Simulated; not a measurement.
Output of an unnamed-code run (abridged):

```
WARN basis.ecutwfc = 420 eV, the default
WARN dft: RAYON_NUM_THREADS=1 ignored (pool sized by the plan → 1); use --threads N
Pseudopotentials: kind: paw
Pseudopotential: Al, paw, valence charge 3
Pseudopotential: Fe, paw, valence charge 16
Crystal: 2 atoms, lattice volume = 22.261 Å³
Basis set: ecut = 420 eV, 461 PW (Γ), exchange–correlation on 40×40×40 points (8 copies of the dense FFT grid, shifted against one another)
Bands: 16, of which v1, the nominal top of the filled ones, is band 10 counted from 1 (9 counted from 0)
Symmetry: 48 space group operations
Space group: Pm-3m (ITA 221), of the structure as read, at distance tolerance 2.8e-5 Å
Magnetic group: BNS 221.92 (UNI 1594), of the structure as read, at distance tolerance 2.8e-5 Å
k-points: 84 of 1728
Initial density: superposition of atomic densities (chi_scale 0.1, normalization cell)
Starting moments: Σ|m| = 4 μB on 1 of 2 sites
Initial wavefunctions: pseudopotential atomic-orbital guess
Eigensolver: davidson
Functional: x = pbe(κ = 0.804, μ = 0.2195149727645171), c = pbe(β = 0.06672455060314922)
SCF iter   1: F=—  HF=-5019.705241 eV  |F-HF|=—  |Δ(HF+E_count)|=         —  Δρ=2.85e-1 (↑2.85e-1 ↓1.74e-1)  dr2=2.44e0  dr2_m=1.06e1  M=0.941 μB ∫|m|=1.098 μB  β_m=0.30  ethr=3.10e-3  ⟨swp⟩=4.1  Hψ=11676  notcnv=0
Mixer restart at iter 1: flushing history
all-band conjugate gradients solve this SCF's bands
preconditioner: auto → none
SCF iter   2: F=—  HF=-5017.906425 eV  |F-HF|=—  |Δ(HF+E_count)|=    1.80e0  Δρ=1.59e-1 (↑1.59e-1 ↓1.56e-1)  dr2=1.55e-1  dr2_m=5.01e0  M=0.945 μB ∫|m|=1.112 μB  β_m=0.55  ethr=3.10e-3  ⟨swp⟩=2.5  Hψ=5952  notcnv=0  defer=240
SCF iter   3: F=—  HF=-5020.675441 eV  |F-HF|=—  |Δ(HF+E_count)|=    2.77e0  Δρ=1.66e-1 (↑1.66e-1 ↓4.92e-2)  dr2=7.88e0  dr2_m=7.70e-1  M=0.710 μB ∫|m|=0.806 μB  β_m=0.43  ethr=8.14e-4  ⟨swp⟩=3.1  Hψ=6804  notcnv=0  defer=238
SCF iter   4: F=—  HF=-5018.508083 eV  |F-HF|=—  |Δ(HF+E_count)|=    2.17e0  Δρ=1.45e-2 (↑3.35e-3 ↓1.45e-2)  dr2=2.37e-2  dr2_m=1.57e-2  M=0.712 μB ∫|m|=0.819 μB  β_m=0.70  ethr=8.14e-4  ⟨swp⟩=2.9  Hψ=6893  notcnv=0  defer=274
SCF iter   5: F=—  HF=-5018.582150 eV  |F-HF|=—  |Δ(HF+E_count)|=   7.41e-2  Δρ=1.11e-2 (↑6.13e-3 ↓1.11e-2)  dr2=5.54e-2  dr2_m=1.34e-3  M=0.669 μB ∫|m|=0.763 μB  β_m=0.85  ethr=1.25e-4  ⟨swp⟩=2.0  Hψ=5243  notcnv=0  defer=263
SCF iter   6: F=—  HF=-5018.589233 eV  |F-HF|=—  |Δ(HF+E_count)|=   7.08e-3  Δρ=1.96e-3 (↑1.70e-3 ↓1.96e-3)  dr2=3.04e-3  dr2_m=5.32e-6  M=0.629 μB ∫|m|=0.705 μB  β_m=0.76  ethr=1.25e-4  ⟨swp⟩=2.4  Hψ=4659  notcnv=0  defer=264
SCF iter   7: F=—  HF=-5018.590358 eV  |F-HF|=—  |Δ(HF+E_count)|=   1.12e-3  Δρ=6.44e-4 (↑6.44e-4 ↓5.53e-4)  dr2=2.75e-4  dr2_m=8.70e-7  M=0.636 μB ∫|m|=0.713 μB  β_m=0.84  ethr=1.60e-5  ⟨swp⟩=1.1  Hψ=3626  notcnv=0  defer=262
SCF iter   8: F=—  HF=-5018.590395 eV  |F-HF|=—  |Δ(HF+E_count)|=   3.68e-5  Δρ=1.33e-4 (↑1.33e-4 ↓4.83e-5)  dr2=6.82e-6  dr2_m=3.92e-7  M=0.637 μB ∫|m|=0.714 μB  β_m=0.92  ethr=1.45e-6  ⟨swp⟩=2.1  Hψ=3208  notcnv=0  defer=262
SCF iter   9: F=—  HF=-5018.564918 eV  |F-HF|=—  |Δ(HF+E_count)|=         —  Δρ=1.27e-3 (↑1.21e-3 ↓1.27e-3)  dr2=1.13e-6  dr2_m=3.13e-4  M=0.644 μB ∫|m|=0.726 μB  β_m=0.92  ethr=3.59e-8  ⟨swp⟩=2.2  Hψ=3543  notcnv=0  defer=262
Mixer restart at iter 9: flushing history
iteration 9: the input's own smearing fills from here on; a Gaussian of 0.2 eV has filled iterations ahead of it
SCF iter  10: F=—  HF=-5018.565155 eV  |F-HF|=—  |Δ(HF+E_count)|=   2.37e-4  S|Δr|=    0.00e0  Δρ=6.25e-4 (↑6.25e-4 ↓5.50e-4)  dr2=3.67e-6  dr2_m=6.85e-5  M=0.648 μB ∫|m|=0.732 μB  β_m=0.96  ethr=5.93e-9  ⟨swp⟩=3.3  Hψ=5099  notcnv=0  defer=262
SCF iter  11: F=—  HF=-5018.565260 eV  |F-HF|=—  |Δ(HF+E_count)|=   1.06e-4  S|Δr|=    0.00e0  Δρ=9.63e-4 (↑6.34e-4 ↓9.63e-4)  dr2=4.71e-4  dr2_m=6.22e-6  M=0.653 μB ∫|m|=0.738 μB  β_m=0.66  ethr=5.93e-9  ⟨swp⟩=3.1  Hψ=4882  notcnv=0  defer=262  recentre
SCF iter  12: F=—  HF=-5018.565191 eV  |F-HF|=—  |Δ(HF+E_count)|=   6.94e-5  S|Δr|=    0.00e0  Δρ=2.74e-4 (↑2.74e-4 ↓1.34e-4)  dr2=2.50e-5  dr2_m=2.26e-6  M=0.651 μB ∫|m|=0.737 μB  β_m=0.67  ethr=5.93e-9  ⟨swp⟩=3.0  Hψ=4906  notcnv=0  defer=262
SCF iter  13: F=—  HF=-5018.565190 eV  |F-HF|=—  |Δ(HF+E_count)|=   4.01e-7  S|Δr|=    0.00e0  Δρ=5.35e-5 (↑5.35e-5 ↓2.30e-5)  dr2=3.58e-7  dr2_m=2.51e-7  M=0.652 μB ∫|m|=0.738 μB  β_m=0.84  ethr=5.93e-9  ⟨swp⟩=2.0  Hψ=4081  notcnv=0  defer=262
SCF iter  14: F=—  HF=-5018.565191 eV  |F-HF|=—  |Δ(HF+E_count)|=   1.28e-7  S|Δr|=    0.00e0  Δρ=7.88e-6 (↑5.01e-6 ↓7.88e-6)  dr2=1.40e-8  dr2_m=3.25e-9  M=0.652 μB ∫|m|=0.738 μB  β_m=0.90  ethr=5.26e-10  ⟨swp⟩=8.1  Hψ=10839  notcnv=0
SCF iter  15: F=-5018.565191 eV  HF=-5018.565191 eV  |F-HF|=1.06e-10  |Δ(HF+E_count)|=   5.46e-9  S|Δr|=    0.00e0  Δρ=1.24e-6 (↑5.68e-7 ↓1.24e-6)  dr2=2.86e-10  dr2_m=1.06e-10  M=0.652 μB ∫|m|=0.738 μB  ethr=7.35e-11  ⟨swp⟩=3.0  Hψ=6623  notcnv=0
SCF 1 converged in 15 iterations: F = -5018.565191 eV  dr2 = 2.86e-10
Stability not checked (fill_not_monotonic)
SCF converged after 15 iterations
Magnetization: 0.6525 μB (9.8262 up, 9.1738 down)
Absolute magnetization: 0.7383 μB (∫|ρ↑−ρ↓|, with the PAW one-centre terms)
Spin contamination: 0.0060 ħ² per cell (⟨S²⟩ above its minimum at these occupations)
Per-site moments (μB) at R_I (Å): [(-0.021990844267344125, 1.004928766317834), (0.6759941023439867, 1.004928766317834)]
Free energy (F): -5018.565191 eV
Harris-Foulkes:  -5018.565191 eV  (|F-HF|=1.06e-10)
Internal energy: -5018.583628 eV  (E = F + TS)
E sigma→0 (E₀):  -5018.571336 eV
Entropy (-TS):   0.018437 eV (9.219 meV/atom)
Fermi energy:    15.050417 eV
--- Per-component energies (eV) ---
  E_band       = -229.647342
  E_kinetic    = 363.571315
  E_local      = -2726.494832  (includes V_loc(G=0)·N_el)
  E_nonlocal   = 299.917705
  E_hartree    = 1170.268648
  E_xc         = -151.739797
  E_vxc        = -175.817255  (∫ρ·V_xc dr)
  E_paw        = -1852.682210  (= ΣΔE_a)
  E_vpaw       = -331.361728  (= ΣTr[D̂ρ^β])
  E_aug_tail   = -0.000999  (compensation charges beyond the density's cutoff)
  E_ewald      = -2121.423458
  E_smearing   = 0.018437  (= −TS)
  E_closure    = 0.000000  (closes the sum)
  Σ components = -5018.565191   (vs F -5018.565191, Δ=0.00e0)
--- Forces (eV/Å), atoms counted from 1 ---
  atom   1  Al    -0.00000000    -0.00000000    -0.00000000
  atom   2  Fe     0.00000000    -0.00000000     0.00000000
  max |Σ_I F_I| component: 1.07e-28 eV/Å
--- Stress (GPa, compression-positive) ---
       12.847108      -0.000000       0.000000
       -0.000000      12.847108       0.000000
        0.000000       0.000000      12.847108
  P = ⅓ Tr σ = 12.8471 GPa (128.471 kbar)
  The stress holds the Pulay correction. Without it, at fixed plane waves, as pw.x and ABINIT print it: P = 12.7323 GPa
--- Band table (eV; the first three rows and the last of 168) ---
  k-point 0 ↑: bands = ["-71.5652", "-37.6310", "-37.6310", "-37.6310", "4.2837", "12.3666", "12.3666", "14.7390", "14.7390", "14.7390", "21.8035", "21.8035", "21.8035", "24.7211", "24.7211", "32.0380"]
  k-point 1 ↑: bands = ["-71.5647", "-37.6363", "-37.6306", "-37.6306", "4.4208", "12.3569", "12.4092", "14.6544", "14.6544", "14.7480", "20.6932", "22.0003", "22.0003", "24.6731", "25.7536", "32.4499"]
  k-point 2 ↑: bands = ["-71.5636", "-37.6507", "-37.6294", "-37.6294", "4.8277", "12.2731", "12.5285", "14.4377", "14.4377", "14.7729", "18.9578", "22.5548", "22.5548", "24.5340", "27.2448", "33.7250"]
  k-point 83 ↓: bands = ["-70.7922", "-36.9577", "-36.9577", "-36.9577", "11.6136", "11.6136", "11.6136", "16.1872", "16.1872", "18.1642", "18.1642", "18.1642", "19.9169", "21.8753", "21.8753", "21.8753"]
```

The structure:

```xyz
2
Lattice="2.8131 0.0000 0.0000 0.0000 2.8131 0.0000 0.0000 0.0000 2.8131" Properties=species:S:1:pos:R:3 pbc="T T T"
Al     0.0000     0.0000     0.0000
Fe     1.4065     1.4065     1.4065
```
Moments meant for the start (each program seeds them in its own way; μB, in the order of the atoms Al Fe): 0.0 4.0.

### Question
Write an input that gives this output.

### Answer
Other spellings and defaults could give the same log, and not every line can be read from it. The input that was run (DFT, PBE, plane waves, PAW files):

Unnamed-code input:
```yaml
crystal:
  lattice:
    - [2.813071, 0.000000, 0.000000]
    - [0.000000, 2.813071, 0.000000]
    - [0.000000, 0.000000, 2.813071]
  atoms:
    - { symbol: Al, position: [0.000000, 0.000000, 0.000000] }
    - { symbol: Fe, position: [0.500000, 0.500000, 0.500000], spin: 4.0 }
kpoints:
  mp_grid: { grid: [12, 12, 12] }
hamiltonian:
  xc: pbe
  pseudopotentials: { paw: { folder: ./paw }, kind: paw }
magnetization:
  spin_polarized: true
scf:
  occupations: { method: cold, width: 0.2 eV }
output:
  forces: true
  eigenvalues: true
  stress: true
```

The starting cell comes from a database of computed structures (which also holds hypothetical and non-ambient phases and stackings), without a prior relaxation at this level. Its lattice was rescaled by a random factor within 2.5 % of one. The moments shrank to a small part of their start, a low-spin state that need not be the lowest. With a pressure of about 13 GPa the cell is away from its equilibrium volume at this level. The unnamed code's pressure includes its estimate of the finite-basis (Pulay) stress.

The unnamed code is a quantum-chemistry and plane-wave program.
